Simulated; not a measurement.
**Amorphous Nb24As24**

Preparation: random packing, a CHGNet melt and quench, and a DFT relaxation. The hot cell started wider than the set density and was brought back towards it in steps. It is the lowest in DFT energy of 3 quenches. It is a model cell: composition and starting density were chosen by hand, and all elements were melted together. No dispersion term was used.

All values below come from PBE, scalar-relativistic without spin-orbit coupling (plane waves to 420 eV, PAW). Geometry, pressure, stress and energy are those of the PBE run. Its sampling: a 2×2×2 Γ-centred mesh; Fermi-Dirac width 0.1 eV; no spin polarisation.

```json
{
  "number_of_atoms_in_the_cell": "48",
  "Density (volume relaxed, without dispersion)": "7.61 g/cm^3",
  "volume_per_atom": "18.30 Å³",
  "Pressure on a 2×2×2 Γ-centred mesh": "0.17 GPa",
  "Largest force and stress component on that mesh (the relaxation ran on one k-point at (1/4, 1/4, 1/4))": "0.35 eV/Å and 1.4 GPa",
  "Energy relative to NbAs (I4_1md) (lowest mix at this level among the phases computed, not always the ambient ones)": "0.331 eV/atom",
  "Gap on a 2×2×2 Γ-centred mesh (PBE)": "within the smearing (under twice its width)"
}
```

Neighbours within Nb-Nb 4.00 Å, Nb-As 3.44 Å, As-As 2.86 Å count as bonded.

```json
{
 "Mean coordination of Nb": "12.96 (3 with 11, 5 with 12, 8 with 13, 6 with 14, 2 with 15)",
 "Mean coordination of As": "6.62 (4 with 5, 5 with 6, 11 with 7, 4 with 8)",
 "Mean Nb-Nb bond": "3.288 Å (spread 0.281 Å, 82 counted)",
 "Mean Nb-As bond": "2.743 Å (spread 0.158 Å, 147 counted)"
}
```

Its density started from a set value of 8.34 g/cm³. Cooling (nominally 230 K/ps over its main leg) ran many orders faster than in experiment, which tends to leave more defects and strain. Values belong to this one cell and scatter from quench to quench. The volume was free in the relaxation, at fixed shape. Stress components on the final sampling reach 1.4 GPa. On a 2×2×2 Γ-centred mesh force components of up to 0.35 eV/Å stay, since the relaxation ran on one k-point at (1/4, 1/4, 1/4).
